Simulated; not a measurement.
**RuSi, element substitutions**

Consider RuSi (space group P2_13, No. 198; a = 4.736 Å).

Each row replaces one element on all its sites; cell and atoms are relaxed.

All numbers come from PBE, scalar-relativistic without spin-orbit coupling, earlier PAW set.

Task: Only one of these keeps a band gap. Which?
A) Si → Cu
B) Ru → Co
C) Ru → C

Result: C, Ru → C. Computed: Ru → Co: zero; Ru → C: 1.37 eV; Si → Cu: zero

No phonon test of stability was made. As relaxed here, CuRu is a hypothetical phase, not in the database extracts checked. Starting moments died away, wholly or in part, for Ru → Co; another magnetic solution may exist. All final runs are without spin polarisation. SiC left the parent's structure type on relaxing and became zinc blende (F-43m), so its gap is that of zinc-blende SiC. CuRu has a high density of states at the Fermi level and may be magnetic at this level. CoSi is a known semimetal, so its zero gap is not an error of the functional. PBE tends to make the gaps of semiconductors too small.
